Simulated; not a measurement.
Band-edge transport in semiconductors and insulators: AlP (F-43m) under several functionals (unnamed code with spin-orbit coupling). The PBE cell:

```xyz
2
Lattice="0.0000 2.7538 2.7538 2.7538 0.0000 2.7538 2.7538 2.7538 0.0000" Properties=species:S:1:pos:R:3 pbc="T T T"
Al     0.0000     0.0000     0.0000
P      4.1308     4.1308     4.1308
```

```json
[
 {"Functional": "PBE", "cell relaxed with": "PBE", "volume (Å³/atom)": "20.88", "band gap": "1.61 eV", "electron conductivity mass": "0.35 mₑ", "hole conductivity mass": "0.71 mₑ", "Seebeck coefficient, n-type 1e19 cm⁻³": "-268 μV/K"},
 {"Functional": "PBEsol", "cell relaxed with": "PBEsol", "volume (Å³/atom)": "20.47", "band gap": "1.43 eV", "electron conductivity mass": "0.33 mₑ", "hole conductivity mass": "0.68 mₑ", "Seebeck coefficient, n-type 1e19 cm⁻³": "-263 μV/K"},
 {"Functional": "r2SCAN", "cell relaxed with": "r2SCAN", "volume (Å³/atom)": "20.56", "band gap": "1.91 eV", "electron conductivity mass": "0.34 mₑ", "hole conductivity mass": "0.69 mₑ", "Seebeck coefficient, n-type 1e19 cm⁻³": "-264 μV/K"},
 {"Functional": "HSE06", "cell relaxed with": "PBEsol", "volume (Å³/atom)": "20.47", "band gap": "2.26 eV", "electron conductivity mass": "0.33 mₑ", "hole conductivity mass": "0.67 mₑ", "Seebeck coefficient, n-type 1e19 cm⁻³": "-260 μV/K"}
]
```

For the band gap, PBE gives 1.61 eV and HSE06 2.26 eV: PBE lies 28 % below.

The PBE and HSE06 rows stand on cells whose volumes differ by 2.0 %, so the difference holds the effect of the cell as well as that of the functional.

Masses are for dilute carriers at 300 K, harmonic means over directions unless an axis is named. Seebeck coefficients are for the stated density at 300 K, with one relaxation time for all states and whether or not that doping can be reached.
